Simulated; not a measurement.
The reference is W in the bcc (W type) structure (space group Im-3m, No. 229; a = 3.169 Å; relaxed with 0.1 eV smearing). Axes: x, y, z lie along the cube axes.

Calculations: r2SCAN (PAW, scalar-relativistic without spin-orbit coupling).

Base values:

| Property | Result |
|---|---|
| Shortest interatomic distance | 2.744 Å |

The change: the cell is stretched by 3.00 % along z with no lateral relaxation, atoms relaxed at fixed cell.

Task: What does the calculation give for the stress after the change?

Result: The stress (xx, yy, zz, yz, xz, xy; compression positive) comes out as (-5.7, -5.7, -14.9, 0.0, 0.0, 0.0) GPa.

The cells carry an imposed strain or load. No phonon test of stability was made. All final runs are without spin polarisation.
